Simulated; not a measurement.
The parent structure is SiO2 (space group P4_32_12, No. 96; a = 5.0302 Å, c = 7.0128 Å).

Modification: hydrostatic tension (pressure −2 GPa).

All numbers come from PBEsol/PAW, no spin-orbit coupling.

Base, band edges from the VBM (valence, conduction): A -0.63, 9.07; M -0.55, 8.56; R -0.17, 7.82; X -0.48, 7.57; Z -0.39, 6.79; Γ 0.00, 5.57 eV.

### Question
Give the band edges at the high-symmetry points of the new zone, measured from its valence-band maximum.

### Answer
| point | valence edge (eV) | conduction edge (eV) |
|---|---|---|
| Γ | -0.01 | 5.43 |
| X | -0.24 | 7.25 |
| M | -0.65 | 8.28 |
| Z | -0.37 | 6.45 |
| R | 0.00 | 7.40 |
| A | -0.79 | 8.79 |

The gap is 5.43 eV, indirect, R → Γ.

Load acts through the strain it causes; cell and atoms are relaxed under it. No phonon test of stability was made.
